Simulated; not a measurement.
Consider the following.

```
CELL_PARAMETERS angstrom
      0.00000     1.78579     1.81258
      1.78579     0.00000     1.81258
      1.78579     1.78579     0.00000
ATOMIC_POSITIONS crystal
  C  0.00000 0.00000 0.00000
  C  0.25000 0.25000 0.25000
```

No spin polarisation.

Calculations: DFT with PBE, PAW potentials and a 420 eV plane-wave cutoff, no spin-orbit coupling. Settings: 16×16×16 k-points, 0.05 eV Fermi–Dirac smearing.

Task: What electron mass does the calculation give?

Result: 1.5 mₑ along k, 0.29 mₑ across (off the special points).

Task: What is the computed gap character?

Result: Indirect, Γ → Γ–X (75 % along).

The cells carry an imposed strain or load. Masses are band curvatures over ±0.01 Å⁻¹ around the edge. Along k means along the line from Γ to the band edge. Stability against distortions was not tested. The cell was made from C in the diamond structure (space group Fd-3m, No. 227) by this change: uniaxial strain ε_zz = +1.50 %.
